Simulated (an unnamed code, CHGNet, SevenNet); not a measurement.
**How well does each level of theory give the enthalpy of formation of B20 (FeSi-type) MnSi?**

Reference value: -0.408 ± 0.02 eV/atom (measured, 298 K, copied from a table, unchecked, no zero-point or thermal correction; as tabulated in Wang et al. (2021), doi:10.1038/s41598-021-94550-5).

```
level (code)              value (eV/atom)  difference (eV/atom)
------------------------  ---------------  --------------------
CHGNet 0.3.0 (CHGNet)              -0.491                -0.083
CHGNet-r²SCAN (CHGNet)             -0.438                -0.030
SevenNet-l3i5 (SevenNet)           -0.468                -0.060
LDA (unnamed code)                       -0.516                -0.108
PBE (unnamed code)                       -0.452                -0.044
PBEsol (unnamed code)                    -0.528                -0.120
r²SCAN (unnamed code)                    -0.399                +0.009
HSE06 (unnamed code)                     -0.006                +0.402
PBE0 (unnamed code)                      -0.023                +0.385
```

Nearest, and too close to rank with a margin of 0.050 eV/atom (twice that across the reference) picked here for doubts on the reference and the settings, and for temperature and zero-point motion: r²SCAN (+0.009 eV/atom), CHGNet-r²SCAN (-0.030 eV/atom), PBE (-0.044 eV/atom), SevenNet-l3i5 (-0.060 eV/atom), CHGNet 0.3.0 (-0.083 eV/atom), LDA (-0.108 eV/atom). Farthest off as run: HSE06 (+0.402 eV/atom) and PBE0 (+0.385 eV/atom), both in a magnetic state that is in doubt (see below). Within 0.1 eV/atom: CHGNet 0.3.0, CHGNet-r²SCAN, SevenNet-l3i5, PBE, r²SCAN.

The measured value isn't corrected to a static lattice, so vibrations enter the comparison. Spin-polarised runs: LDA (parallel moments), PBE (parallel moments), PBEsol (parallel moments), r²SCAN (parallel moments), HSE06 (parallel moments), PBE0 (parallel moments). CHGNet 0.3.0: the energies of CHGNet 0.3.0 hold corrections fitted to measured formation enthalpies. LDA, PBE, PBEsol, r²SCAN, HSE06, PBE0: the magnetic order was assumed, not searched for or taken from measurement. HSE06, PBE0: hybrids on metals are sensitive to the k mesh and can open a false gap. Both hybrids ended with about 1.2 μB per Mn in MnSi, against 2.2 μB under r²SCAN in the same cell. They may have missed a lower state with larger moments, so their large differences can't be put down to the functionals alone. Values are at the level's own relaxed cell; HSE06 at the r²SCAN cell; PBE0 at the r²SCAN cell. The unnamed code's density-functional and Hartree–Fock values are scalar-relativistic unless marked +SOC, with PAW data made under PBE.

Machine-learned potentials (CHGNet 0.3.0, CHGNet-r²SCAN, SevenNet-l3i5) are trained on DFT data, which may include these solids.

Differences are worked out from the printed values.

The unnamed code is a program for electronic structure.
